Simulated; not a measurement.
Starting geometry of a relaxation of a model of amorphous Ge₁₂Sb₁₂Te₃₀Sc₃, as a machine-learned potential (CHGNet) left it. It is a model cell: composition and starting density were chosen by hand, and all elements were melted together.

```yaml
crystal:
  lattice:
    - [12.19724, 0.00000, 0.00000]
    - [0.00000, 12.19724, 0.00000]
    - [0.00000, 0.00000, 12.19724]
  atoms:
    - { symbol: Ge, position: [0.80315, 0.10423, 0.04010] }
    - { symbol: Ge, position: [0.01686, 0.50103, 0.76263] }
    - { symbol: Ge, position: [0.77536, 0.62992, 0.47416] }
    - { symbol: Ge, position: [0.51455, 0.86869, 0.49289] }
    - { symbol: Ge, position: [0.53758, 0.52076, 0.28329] }
    - { symbol: Ge, position: [0.37583, 0.03067, 0.98093] }
    - { symbol: Ge, position: [0.39273, 0.25080, 0.80393] }
    - { symbol: Ge, position: [0.26359, 0.62966, 0.57765] }
    - { symbol: Ge, position: [0.49553, 0.73294, 0.03199] }
    - { symbol: Ge, position: [0.89905, 0.83902, 0.29570] }
    - { symbol: Ge, position: [0.19942, 0.85916, 0.35020] }
    - { symbol: Ge, position: [0.53072, 0.19221, 0.24043] }
    - { symbol: Sb, position: [0.08108, 0.38119, 0.94663] }
    - { symbol: Sb, position: [0.90867, 0.84610, 0.78750] }
    - { symbol: Sb, position: [0.34635, 0.46877, 0.16568] }
    - { symbol: Sb, position: [0.47913, 0.73724, 0.31995] }
    - { symbol: Sb, position: [0.69404, 0.09687, 0.68627] }
    - { symbol: Sb, position: [0.51846, 0.42793, 0.49408] }
    - { symbol: Sb, position: [0.91645, 0.15331, 0.31993] }
    - { symbol: Sb, position: [0.01612, 0.04761, 0.06256] }
    - { symbol: Sb, position: [0.17079, 0.42396, 0.61855] }
    - { symbol: Sb, position: [0.76180, 0.39722, 0.49507] }
    - { symbol: Sb, position: [0.38628, 0.98628, 0.64075] }
    - { symbol: Sb, position: [0.90953, 0.19863, 0.74204] }
    - { symbol: Te, position: [0.53825, 0.08568, 0.45938] }
    - { symbol: Te, position: [0.09309, 0.69639, 0.81138] }
    - { symbol: Te, position: [0.51335, 0.20715, 0.01310] }
    - { symbol: Te, position: [0.42507, 0.92228, 0.16977] }
    - { symbol: Te, position: [0.01236, 0.48440, 0.15412] }
    - { symbol: Te, position: [0.97834, 0.70806, 0.45258] }
    - { symbol: Te, position: [0.70001, 0.35091, 0.25303] }
    - { symbol: Te, position: [0.89575, 0.06675, 0.54409] }
    - { symbol: Te, position: [0.59049, 0.54239, 0.95997] }
    - { symbol: Te, position: [0.73940, 0.00838, 0.22926] }
    - { symbol: Te, position: [0.21191, 0.18866, 0.05044] }
    - { symbol: Te, position: [0.33974, 0.29915, 0.33563] }
    - { symbol: Te, position: [0.83407, 0.31665, 0.94505] }
    - { symbol: Te, position: [0.26273, 0.62209, 0.35200] }
    - { symbol: Te, position: [0.06892, 0.83132, 0.15041] }
    - { symbol: Te, position: [0.82089, 0.70055, 0.95836] }
    - { symbol: Te, position: [0.29112, 0.65578, 0.04678] }
    - { symbol: Te, position: [0.14443, 0.07342, 0.34349] }
    - { symbol: Te, position: [0.06050, 0.03156, 0.82768] }
    - { symbol: Te, position: [0.70872, 0.96529, 0.88958] }
    - { symbol: Te, position: [0.71852, 0.67839, 0.25362] }
    - { symbol: Te, position: [0.25189, 0.19491, 0.63995] }
    - { symbol: Te, position: [0.70770, 0.82003, 0.58965] }
    - { symbol: Te, position: [0.00474, 0.36883, 0.44291] }
    - { symbol: Te, position: [0.58102, 0.31021, 0.69718] }
    - { symbol: Te, position: [0.20040, 0.85343, 0.58153] }
    - { symbol: Te, position: [0.48268, 0.61610, 0.63126] }
    - { symbol: Te, position: [0.80252, 0.53745, 0.69455] }
    - { symbol: Te, position: [0.44571, 0.84341, 0.83354] }
    - { symbol: Te, position: [0.29249, 0.44265, 0.83881] }
    - { symbol: Sc, position: [0.78648, 0.50710, 0.09174] }
    - { symbol: Sc, position: [0.64650, 0.70419, 0.79150] }
    - { symbol: Sc, position: [0.11533, 0.29362, 0.24315] }
```

Level of theory: PBE-D3(BJ), scalar-relativistic without spin-orbit coupling, PAW (unnamed code default set, large-core Te) (plane waves to 420 eV). Sampling: one k-point at (1/4, 1/4, 1/4); Fermi-Dirac width 0.05 eV; collinear spin, started from a total moment of 1 μB (the moments died out). One k-point is coarse where levels lie close to the Fermi energy, as here: forces can move by some tenths of an eV/Å on a denser mesh. The cell may change its volume and shape.

Cut-offs for bonds: Ge-Ge 2.85 Å, Ge-Sb 3.02 Å, Ge-Te 3.18 Å, Ge-Sc 3.19 Å, Sb-Sb 3.38 Å, Sb-Te 3.42 Å, Sb-Sc 3.40 Å, Te-Te 3.31 Å, Te-Sc 3.39 Å, Sc-Sc 3.74 Å.

### Question
What does the relaxation do?

### Answer
The energy falls by 144 meV/atom in 75 steps, and the largest force component goes from 0.84 to 0.022 eV/Å. Self-consistency was reached. The volume changes by -7.3 %, to 1681.8 Å³ (the energy change holds a step of up to some meV/atom where a fresh plane-wave basis is taken at the new cell). Stress components of up to 0.0 GPa stay. Mean coordination at one set of cut-offs (metal atoms count anions alone where O, N, F or Cl are present): Ge 4.17 to 3.92, Sb 4.67 to 4.92, Te 3.27 to 3.60, Sc 6.00 to 6.67.

### Question
How do the atoms move (Å, apart from the cell's own change and a common shift)?

### Answer

```
atom     dx     dy     dz
----  -----  -----  -----
Te53   0.06  -1.90  -0.56
Sb24   1.83  -0.39  -0.52
Ge1   -1.27  -1.39   0.24
Te48  -0.49   1.00  -1.53
Sb15   0.71  -0.06  -1.67
Sb23   0.71  -0.74   1.44
Te29   0.89   0.39  -1.30
Te28  -0.55   0.49   1.40
Te42  -0.77   1.17   0.16
Sb19  -0.40   0.64  -1.16
Sb18  -0.30  -0.75   1.05
Ge6   -0.54  -0.32   1.15
Te49  -0.32   0.01   1.21
Sc57   0.63   1.00  -0.19
Ge11  -0.47   1.07   0.17
Ge9    0.60   0.51   0.84
Te54  -0.39  -0.45  -0.95
Te46   0.40  -0.84  -0.62
Sb17   0.57   0.91  -0.12
Te51  -0.36   0.01  -0.99
Ge5   -0.73  -0.44  -0.58
Sb13  -0.65  -0.47  -0.58
Ge7   -0.59  -0.79   0.06
Sb14   0.33  -0.35  -0.86
Te33   0.57   0.53   0.57
Te25   0.41   0.35   0.75
Ge8   -0.50   0.05  -0.76
Te41   0.61   0.58  -0.32
Te44  -0.27   0.20  -0.81
Sb21  -0.51  -0.24  -0.68
Sc55   0.80   0.16   0.31
Te34  -0.27   0.12   0.77
Te43   0.45  -0.63   0.25
Te27   0.14  -0.66   0.45
Te38  -0.30   0.18  -0.73
Te40   0.42   0.61   0.30
Te50   0.22   0.18   0.69
Ge10   0.14   0.36   0.63
Te37  -0.41  -0.01   0.59
Ge4   -0.38   0.17   0.59
Sc56   0.61   0.31   0.16
Te32   0.24  -0.43   0.32
Te30   0.00  -0.17   0.54
Te45   0.49   0.25   0.09
Ge2   -0.21  -0.21  -0.42
Te31  -0.30   0.39   0.05
Te52  -0.25  -0.21   0.36
Ge12   0.06  -0.30   0.37
Te39   0.05   0.37   0.28
Te26   0.26  -0.26  -0.22
Sb22  -0.43  -0.02  -0.01
Sb16   0.08  -0.36  -0.20
Sb20  -0.39   0.10  -0.10
Te36   0.19   0.22   0.22
Te35  -0.12   0.14   0.15
Ge3   -0.20   0.00  -0.13
Te47  -0.10  -0.08  -0.13
```
